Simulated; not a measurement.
# A computed series for K2Te: response to strain

The reference is K2Te in the anti-fluorite structure (space group Fm-3m, No. 225; a = 8.091 Å). Axes: x, y, z lie along the cube axes.

Strains are applied to the cell and any free atomic positions relax; under biaxial strain the out-of-plane vector relaxes too.

Level of theory: PBEsol (PAW, no spin-orbit coupling).

Notes on the quantities. energy relative to the base: free energy F.

| biaxial strain, plane normal [111], relaxed out of plane (%) | energy relative to the base (meV/atom) |
|---|---|
| 0 | 0.0 |
| 0.42 | 0.1 |
| 0.83 | 0.4 |
| 1.25 | 1.0 |
| 1.67 | ? |
| 2.08 | 2.8 |
| 2.5 | 4.0 |

**Question.** Fit ΔE = Aε² + Bε³ (ε in %) to the rows shown and predict the withheld row.

**Answer.** Least squares on the printed values gives A = 0.636 and B = 0.0025 meV/atom (largest residual 0.0 meV/atom); this predicts 1.8 meV/atom, and the run gives 1.8 meV/atom, in agreement.

No phonon test of stability was made.
